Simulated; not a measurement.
SrHfO$_{3}$ (Pm-3m), PBEsol, rigid bands: band gap 3.72 eV, N_c = 3.75e19 cm⁻³ and N_v = 3.68e20 cm⁻³ at 300 K, conductivity masses of 0.500 mₑ (electrons) and 2.05 mₑ (holes). Take k_BT = 0.02585 eV.

**Question.** Find the intrinsic carrier density and the intrinsic Fermi level.

**Answer.** n_i = √(N_c N_v) exp(−E_g/2k_BT) = 1.17e20 × exp(−71.95) = 6.7e-12 cm⁻³. The level lies (k_BT/2) ln(N_v/N_c) = 30 meV from mid-gap (positive towards the conduction band). Each 0.1 eV added to the gap lowers n_i by a factor of 6.9.

**Question.** What thermal injection velocity √(2k_BT/πm) limits a ballistic channel?

**Answer.** 7.61e6 cm/s for electrons and 3.76e6 cm/s for holes, a ratio of √(m_h/m_e) = 2.02, for dilute carriers.

**Question.** A film of it is 3 nm thick. Estimate the confinement energies in an infinite well.

**Answer.** ħ²π²/(2m t²) = 0.376 eV·nm²/(m/mₑ × t²) gives 83.6 meV for electrons and 20.4 meV for holes, so the gap would widen to about 3.82 eV. Finite barriers and nonparabolic bands lower this, and with several valleys or bands the heaviest mass along the normal sets the lowest level, not this average.

Rigid, parabolic bands with the computed gap; masses take one relaxation time for all states. Spin-orbit coupling is left out; with 5d elements it also splits d-like band edges.

Formula and space group known from diffraction (Crystallography Open Database), not checked to be the room-temperature form: SrHfO3 (Pm-3m).
